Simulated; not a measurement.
Density of states of a (001) slab of InP (cut from a parent of space group no. 216; 8 atoms in the cell).

```xyz
8
Lattice="4.1067 0.0000 0.0000 -4.1067 4.1067 0.0000 0.0000 0.0000 24.3319" Properties=species:S:1:pos:R:3 pbc="T T T"
In     0.0000     0.0000    11.4280
In     2.0533     2.0533     8.4760
In     0.0000     0.0000    17.3319
In     2.0533     2.0533    14.3799
P      0.0000     2.0533     9.9520
P      2.0533     0.0000     7.0000
P      0.0000     2.0533    15.8559
P      2.0533     0.0000    12.9040
```

Level of theory: PBE, PAW files (plane waves).

SCF settings: kpoints.mp_grid.grid = 5 5 1; hamiltonian.xc = pbe; hamiltonian.pseudopotentials = {kind: paw} (an earlier, softer set of the program's PAW files); scf.occupations.method = methfessel_paxton; scf.occupations.width = 0.0037 Ry; efield.axis = 3; efield.dipole_correction = true. Keys of the DOS step: output.dos.nscf_kmesh.grid = 8 8 1; output.dos.method = {smearing: {sigma: 0.3}} eV.

The starting cell comes from a database of computed structures (which also holds hypothetical and non-ambient phases and stackings), without a prior relaxation at this level. The slab is cut from that crystal, and its faces are unrelaxed. Its lattice was rescaled in the plane by a random factor within 2.5 % of one. Spin polarisation is off, though cut faces can carry moments; the slab shows no gap.

Total DOS (both spins), as means of the tabulated values in each energy bin; the zero is the program's Fermi level or highest filled level, and the curve is cut to this window:

| E (eV) | states/eV/cell |
|---|---|
| -7.80 | 0.05 |
| -7.40 | 0.00 |
| -7.00 | 0.00 |
| -6.60 | 0.01 |
| -6.20 | 0.65 |
| -5.80 | 3.65 |
| -5.40 | 3.88 |
| -5.00 | 3.12 |
| -4.60 | 2.71 |
| -4.20 | 2.48 |
| -3.80 | 1.11 |
| -3.40 | 2.29 |
| -3.00 | 4.46 |
| -2.60 | 5.20 |
| -2.20 | 5.68 |
| -1.80 | 5.67 |
| -1.40 | 4.26 |
| -1.00 | 3.22 |
| -0.60 | 5.34 |
| -0.20 | 6.11 |
| 0.20 | 3.69 |
| 0.60 | 2.03 |
| 1.00 | 1.22 |

Around zero the curve holds about 5.3 states/eV/cell.

Keys are those of the program.
